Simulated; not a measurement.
The reference is HgSe in the zinc blende structure (space group F-43m, No. 216; a = 6.1328 Å).

Structures relaxed with PBEsol/PAW, no spin-orbit coupling.

Base:

Simulated powder pattern, Cu Kα1, λ = 1.54056 Å (kinematic, ideal powder, no thermal factors, no anomalous dispersion; the 10 strongest lines at most, above 2 %, up to 2θ = 90°):

| 2θ (°) | I/Imax (%) | hkl |
|---|---|---|
| 25.13 | 100 | (111) |
| 29.10 | 16 | (200) |
| 41.62 | 68 | (220) |
| 49.24 | 50 | (311) |
| 51.58 | 4.7 | (222) |
| 60.32 | 11 | (400) |
| 66.39 | 21 | (331) |
| 68.35 | 6.3 | (420) |
| 75.95 | 24 | (422) |
| 81.48 | 16 | (511) |

After one change:

Simulated powder pattern, Cu Kα1, λ = 1.54056 Å (kinematic, ideal powder, no thermal factors, no anomalous dispersion; the 10 strongest lines at most, above 2 %, up to 2θ = 90°):

| 2θ (°) | I/Imax (%) |
|---|---|
| 24.75 | 100 |
| 28.66 | 16 |
| 40.97 | 68 |
| 48.46 | 50 |
| 59.34 | 12 |
| 65.28 | 21 |
| 67.20 | 6.4 |
| 74.63 | 24 |
| 80.03 | 16 |
| 88.85 | 8.0 |

### Question
Name the change that was made.
A. isotropic strain +0.50 %
B. isotropic strain +2.00 %
C. isotropic strain +1.50 %
D. isotropic strain −2.00 %

### Answer
C, isotropic strain +1.50 %. Its volume per atom is 30.15 Å³ against 28.83 Å³, and its space group is F-43m (No. 216).

No phonon test of stability was made. All final runs are without spin polarisation.
